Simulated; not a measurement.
```xyz
24
Lattice="0.0119 4.9309 5.0024 0.1181 -5.0604 5.1310 5.2912 -5.0511 0.1316" Properties=species:S:1:pos:R:3 pbc="T T T"
Hf     0.2659    -3.7086     6.3309
Hf     0.2128     1.2870     6.2666
Ta     5.1914    -6.4774     3.8790
Ta     5.1384    -1.4818     3.8147
Hf     2.5164     1.2626     3.7634
Hf     2.5695    -3.7330     3.8277
Ta     2.8803    -1.4976     6.3511
Ta     2.9334    -6.4932     6.4154
O      2.0974    -4.7962     6.9553
O      2.0443     0.1994     6.8910
O      3.4045    -5.4326     4.6542
O      3.3514    -0.4369     4.5899
O      0.7366     0.1826     4.4382
O      0.7896    -4.8131     4.5026
O      4.5355    -5.3907     2.1903
O      4.6005    -5.4555     7.2570
O      3.9284    -2.7838     7.5932
O      3.8634    -2.7191     2.5265
O      1.4910     2.6024     5.0276
O      1.5441    -2.3933     5.0919
N      4.2247    -7.7132     5.1407
N      4.1716    -2.7175     5.0764
N      1.3378    -2.3560     7.6213
N      1.2728    -2.2912     2.5545
```

The mixing enthalpy is taken against the end members in the polar orthorhombic (Pca2_1) type (which need not be the stable form of every end member), relaxed in the same cell and mesh.

Methods: PBE (plane waves to 420 eV, PAW); PBE with spin-orbit coupling (plane waves to 420 eV, PAW); HSE06 (plane waves to 420 eV, PAW). Geometries and values that name no level are of the first. Values not marked SOC have no spin–orbit coupling; the runs are not spin-polarised; PBE gaps are too small against experiment. Its k-point mesh 4×4×4, Fermi–Dirac width 0.01 eV. HSE06 ran on meshes of its own (3×3×3); its edges and gaps are taken over the mesh and over extra points off it, mostly where PBE has its edges.

Task: Give the composition and order of this alloy cell, and its volume, bond lengths, mixing enthalpy and gap.

Result: A 24-atom cell of (Hf,Ta)O(O,N) started in the polar orthorhombic (Pca2_1) structure, site fractions Hf 0.500, Ta 0.500, O 0.500, N 0.500, short-range order -0.50 among the nearest mixed sites of the first mixed sublattice (0 is random, a negative value favours unlike neighbours), space group P1 at the end.
| Item | Result |
|---|---|
| volume per atom | 11.04 Å³ |
| Hf–O bonds (within 1.22 times the sum of covalent radii) | 2.165 Å on average, from 2.066 to 2.246 (20) |
| O–Ta bonds (within 1.22 times the sum of covalent radii) | 2.112 Å on average, from 1.941 to 2.333 (20) |
| Hf–N bonds (within 1.22 times the sum of covalent radii) | 2.224 Å on average, from 2.149 to 2.320 (8) |
| N–Ta bonds (within 1.22 times the sum of covalent radii) | 2.097 Å on average, from 2.013 to 2.186 (8) |
| mixing enthalpy per site of the first mixed sublattice | 185 meV |
| departure of the mean lattice parameter from Vegard's line | under 0.15 %, inside the noise of the relaxations |
| PBE gap over the mesh and listed points off it | 2.70 eV |
| HSE06 gap (3×3×3 mesh) | 3.96 eV |
| PBE+SOC gap over the mesh and listed points off it | 2.69 eV |
